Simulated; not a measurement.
## A 2x2 cell of the 1x1 (110) surface of bcc Mo, relaxed from a rattled start

These are PBE (plane waves to 420 eV, PAW) values and carry that method's errors.

Slab: 16 atoms, 6.5 Å thick at the start (thin: gaps and levels are the slab's own); k 6x6x1, smearing 0.1 eV, dipole-corrected; 8 atoms held, the rest relaxed; no spin, no spin-orbit, no U.

| Item | Result |
|---|---|
| work function of the top face | 4.59 eV |
| energy released by relaxation | 0.54 eV |
| energy gained against the symmetric clean supercell | 0.000 eV |
| cost | roughly 5 core-minutes |
